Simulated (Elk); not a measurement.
**Input and output of a self-consistent single point for LuB2Ru3 (P6/mmm, 6 atoms in the cell) (Elk)**

Level of theory: LDA (PW92), all-electron FP-LAPW, Elk's shipped species files, default APW+lo basis (Elk 10.2.4).

This input was run:

```
tasks
  0

xctype
  3

rgkmax
  7.0

rmtscf
  0.87

stype
  0

swidth
  0.00999582

avec
   10.2778232157    0.0000000774    0.0000000000
   -5.1389116749    8.9008559617    0.0000000000
    0.0000000000    0.0000000000    5.6891905735

sppath
  'species/'

atoms
  3   : nspecies
  'Lu.in'   : spfname
  1   : natoms; atposl, bfcmt below
  0.0000000000  0.0000000000  0.0000000000    0.0 0.0 0.0
  'B.in'   : spfname
  2   : natoms; atposl, bfcmt below
  0.6666666667  0.3333333333  0.0000000000    0.0 0.0 0.0
  0.3333333333  0.6666666667  0.0000000000    0.0 0.0 0.0
  'Ru.in'   : spfname
  3   : natoms; atposl, bfcmt below
  0.5000000000  0.0000000000  0.5000000000    0.0 0.0 0.0
  0.5000000000  0.5000000000  0.5000000000    0.0 0.0 0.0
  0.0000000000  0.5000000000  0.5000000000    0.0 0.0 0.0

ngridk
  6 6 9
```

Output (repeated stretches shortened):

```
│ Elk code version 10.2.4 │

All units are atomic (Hartree, Bohr, etc.)

│ Ground-state run starting from atomic densities │

Lattice vectors :
   10.27782322      0.7740000000E-07   0.000000000
  -5.138911675       8.900855962       0.000000000
   0.000000000       0.000000000       5.689190574

Unit cell volume      :    520.4552576
Brillouin zone volume :   0.4766023781

Muffin-tin inner radius fraction :   0.1000000000E-01

Nuclei treated as point charges

Species :    1 (Lu)
 parameters loaded from : Lu.in
 name : lutetium
 nuclear charge    :   -71.00000000
 electronic charge :    71.00000000
 atomic mass :    318945.3295
 muffin-tin radius :    2.436000000
 number of radial points in muffin-tin :    697
 atomic positions (lattice), magnetic fields (Cartesian) :
   1 :   0.00000000  0.00000000  0.00000000    0.00000000  0.00000000  0.00000000

Species :    2 (B)
 parameters loaded from : B.in
 name : boron
 nuclear charge    :   -5.000000000
 electronic charge :    5.000000000
 atomic mass :    19707.24741
 muffin-tin radius :    1.566000000
 number of radial points in muffin-tin :    297
 atomic positions (lattice), magnetic fields (Cartesian) :
   1 :  -0.33333333  0.33333333  0.00000000    0.00000000  0.00000000  0.00000000
   2 :   0.33333333 -0.33333333  0.00000000    0.00000000  0.00000000  0.00000000

Species :    3 (Ru)
 parameters loaded from : Ru.in
 name : ruthenium
 nuclear charge    :   -44.00000000
 electronic charge :    44.00000000
 atomic mass :    184239.3392
 muffin-tin radius :    2.262000000
 number of radial points in muffin-tin :    597
 atomic positions (lattice), magnetic fields (Cartesian) :
   1 :   0.50000000  0.00000000  0.50000000    0.00000000  0.00000000  0.00000000
   2 :   0.50000000  0.50000000  0.50000000    0.00000000  0.00000000  0.00000000
   3 :   0.00000000  0.50000000  0.50000000    0.00000000  0.00000000  0.00000000

Total number of atoms per unit cell :    6

   [... lines left out ...]
Maximum |G| for potential and density :    12.00000000
 potential will be trimmed for |G| > 2 gkmax
Constant for pseudocharge density :    7
Radial integration step length :    4

G-vector grid sizes :     40    40    24
Number of G-vectors :    15147

Maximum angular momentum used for
 APW functions                      :    8
 outer part of muffin-tin           :    6
 inner part of muffin-tin           :    1

Total nuclear charge    :   -213.0000000
Total core charge       :    134.0000000
Total valence charge    :    79.00000000
Total excess charge     :    0.000000000
Total electronic charge :    213.0000000

Effective Wigner radius, rₛ :   0.8355486255

Number of empty states         :   24
Total number of valence states :   64
Total number of core states    :  134

Total number of local-orbitals :   89

Exchange-correlation functional :      3     0     0
 Perdew-Wang/Ceperley-Alder, Phys. Rev. B 45, 13244 (1992)
 gradient requirement :    0
 local density approximation (LDA)

Smearing type :    0
 Gaussian
Smearing width :   0.9995820000E-02
Effective electronic temperature (K) :    3156.430308

Mixing type :    3
 Broyden mixing, J. Phys. A: Math. Gen. 17, L317 (1984)

Kohn-Sham potential initialised from atomic data
│ Self-consistent loop started │
│ Loop number : 1 │
 total energy                :     -28163.0307258
│ Loop number : 2 │
 total energy                :     -28165.2524658
RMS change in Kohn-Sham potential (target) :   0.3099993556     (  0.1000000000E-05)
Absolute change in total energy (target)   :    2.221739976     (  0.1000000000E-03)
│ Loop number : 3 │
 total energy                :     -28177.9696852
RMS change in Kohn-Sham potential (target) :   0.2335932530     (  0.1000000000E-05)
Absolute change in total energy (target)   :    13.27265438     (  0.1000000000E-03)
│ Loop number : 4 │
 total energy                :     -28189.3176431
RMS change in Kohn-Sham potential (target) :   0.1485972728     (  0.1000000000E-05)
Absolute change in total energy (target)   :    14.66612156     (  0.1000000000E-03)
│ Loop number : 5 │
 total energy                :     -28195.2888262
RMS change in Kohn-Sham potential (target) :   0.1040197724     (  0.1000000000E-05)
Absolute change in total energy (target)   :    9.637713489     (  0.1000000000E-03)
   [... lines left out ...]
Absolute change in total energy (target)   :   0.8615078361E-02 (  0.1000000000E-03)
│ Loop number : 14 │
 total energy                :     -28203.9750290
RMS change in Kohn-Sham potential (target) :   0.5576050318E-05 (  0.1000000000E-05)
Absolute change in total energy (target)   :   0.3460977841E-02 (  0.1000000000E-03)
│ Loop number : 15 │
 total energy                :     -28203.9743184
RMS change in Kohn-Sham potential (target) :   0.1423025244E-05 (  0.1000000000E-05)
Absolute change in total energy (target)   :   0.1546431376E-03 (  0.1000000000E-03)
│ Loop number : 16 │
 total energy                :     -28203.9739776
RMS change in Kohn-Sham potential (target) :   0.6590720951E-06 (  0.1000000000E-05)
Absolute change in total energy (target)   :   0.3020922632E-03 (  0.1000000000E-03)
│ Loop number : 17 │
 total energy                :     -28203.9739663
RMS change in Kohn-Sham potential (target) :   0.1971693145E-06 (  0.1000000000E-05)
Absolute change in total energy (target)   :   0.8687724039E-04 (  0.1000000000E-03)
Convergence targets achieved

│ Loop number : 18 │

Energies :
 Fermi                       :     0.421263291365
 sum of eigenvalues          :     -17007.3309071
 electron kinetic            :      30416.1322007
 core electron kinetic       :      29521.6168041
 Coulomb                     :     -57930.8529240
 Coulomb potential           :     -46509.3474530
 nuclear-nuclear             :     -2565.37926978
 electron-nuclear            :     -64221.5998554
 Hartree                     :      8856.12620119
 Madelung                    :     -34676.1791975
 xc potential                :     -914.115654726
 exchange                    :     -668.903343187
 correlation                 :     -20.3499228877
 total energy                :     -28203.9739894

Density of states at Fermi energy :    103.7351198
 (states/Hartree/unit cell)

Estimated indirect band gap :   0.8863371842E-03
 from k-point      5 to k-point      9
Estimated direct band gap   :   0.4891290600E-02
 at k-point      9

Charges :
 core                        :    134.0000000
 valence                     :    79.00000000
 interstitial                :    11.51357112
 muffin-tins (core leakage)
  species :    1 (Lu)
   atom    1                 :    68.59949747     (  0.9687102178E-05)
  species :    2 (B)
   atom    1                 :    3.430206453     (  0.3710621654E-03)
   atom    2                 :    3.430206453     (  0.3710621654E-03)
  species :    3 (Ru)
   atom    1                 :    42.00883950     (  0.6961950980E-06)
   atom    2                 :    42.00883950     (  0.6961950980E-06)
   atom    3                 :    42.00883950     (  0.6961950980E-06)
 total in muffin-tins        :    201.4864289
 total calculated charge     :    213.0070770
 total charge                :    213.0000000
 error                       :   0.7076956228E-02

│ Self-consistent loop stopped │
```

The run converged in 18 iterations. The count includes the last loop, which Elk runs after its targets are met.

The starting cell comes from a database of computed structures (which also holds hypothetical and non-ambient phases and stackings), without a prior relaxation at this level. Spin-orbit coupling is off. Spin polarisation is off. Values depend on the basis (sphere radii, cutoffs, local orbitals), which need not be converged. The log's line on a gap gives a spacing of levels on this mesh, which the program prints for metals too.
